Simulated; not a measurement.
Base system: ZnCu in the CsCl type structure (space group Pm-3m, No. 221; a = 2.908 Å; relaxed with 0.1 eV smearing). Axes: x, y, z lie along the cube axes.

Level of theory: PBEsol/PAW, scalar-relativistic without spin-orbit coupling.

It is then changed as follows: uniaxial strain ε_zz = −1.00 %, all other strain components held at zero, atoms relaxed at fixed cell.

Problem. Predict the stress tensor and what it implies for the stiffness.

Solution. Stress of the strained cell less that of the base (GPa, compression positive):
```
    1.4     0.0     0.0
    0.0     1.4     0.0
    0.0     0.0     1.4
```

Then −Δσ_ii/ε with ε = -0.0100 gives relaxed-ion elastic constants: C33 ≈ 143 GPa, C13 ≈ 141 GPa and C23 ≈ 141 GPa. They come from a single compressive strain on one 20×20×20 k-mesh with 0.1 eV smearing. The small difference C33 − C13, which sets the tetragonal shear stiffness, is sensitive to all three and isn't settled by this run.

Stability against distortions was not tested. The final runs are not spin-polarised.
